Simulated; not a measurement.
Take AlAs in the wurtzite structure (space group P6_3mc, No. 186; a = 4.041 Å, c = 6.643 Å; a model cell, its experimental status unchecked) as the base.

(Cell as relaxed with PBE.)

Levels (PAW, earlier PAW set): PBE (420 eV, no spin-orbit coupling); PBEsol (420 eV, no spin-orbit coupling).

Each level relaxes its own structure.

```
base                      PBE    PBEsol
-------------------  --------  --------
volume per atom      23.49 Å³  22.83 Å³
lattice parameter a   4.041 Å   4.003 Å
band gap              1.70 eV   1.64 eV
```

Now apply this change: hydrostatic tension (pressure −2 GPa).

```json
[
 {"quantity": "gap character", "PBE": "direct at Γ", "PBEsol": "indirect, Γ → L–M (20 % along)"},
 {"quantity": "mean gap deformation potential ΔEg/Δln V", "PBE": "-4.7 eV", "PBEsol": "-0.6 eV"},
 {"quantity": "shift of the gap caused by the change", "PBE": "-0.15 eV", "PBEsol": "-0.02 eV"}
]
```

They disagree on the gap character; PBE's mean gap deformation potential ΔEg/Δln V lies 4.1 eV below PBEsol's; PBE's shift of the gap caused by the change lies 0.13 eV below PBEsol's. Neither level is exact; PBEsol is the comparison here, not a measurement.

Load acts through the strain it causes; cell and atoms are relaxed under it. Whether these cells are dynamically stable was not tested. This is not the structure that AlAs has at room temperature and ambient pressure.
